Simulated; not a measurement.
ZnS: band gap against strain

ZnS (wurtzite, P6_3mc, 18.586 Å³/atom at rest, c along z) under a strain ε along c (axis z), the other axes held. LDA in a plane-wave DFT program (PAW, default set), 420 eV, 10×10×6 Γ-centred mesh, Fermi-Dirac smearing 0.05 eV; ions are relaxed within the symmetry of each cell. Gaps are the smallest over the k-mesh and a band path, without spin-orbit coupling; in all rows the valence edge lies at Γ and the conduction edge at Γ.

Here s stands for strain and Eg for gap.

```csv
strain (%),gap (eV)
-3.00,?
-1.80,2.330
-1.20,2.284
-0.60,2.239
0.00,2.192
```

Task: Fit Eg against s with a straight line, and predict the withheld value at s = -3.00.

Result: Means: s -0.90000, Eg 2.2612. About the means, the sum of products is -0.13770 and the sum of squares of s is 1.8000; the slope is their ratio. Least squares gives Eg = 2.1924 - 0.07650·s. Residuals (row less fit): -0.0001, -0.0002, 0.0007, -0.0004; standard error 0.0006 (degrees of freedom: 2). Over these rows the gap moves by -7.6 ± 0.04 eV per unit strain. At the withheld row, Eg = 2.1924 - 0.07650 × (-3.0) = 2.4219 eV. The calculation gives 2.371 eV, 0.0509 eV below the prediction (28.4 % of the range of Eg in the table). The row lies outside the fitted rows, so this is an extrapolation. The fitted rows scatter only by rounding.

The fitted rows show far too little curvature to account for the miss: the slope changes beyond -1.80 %. A crossing of the crystal-field-split valence levels at Γ would give such a kink, though the gaps alone do not establish it. ZnS is here the high-temperature form. Rows are the converged runs of the series near zero and its far end; series whose fitted rows scatter by over a few per cent of the range, as at a crossing or softening among them, aren't shown in this form. Most that stay on the fit to the last digits aren't either.
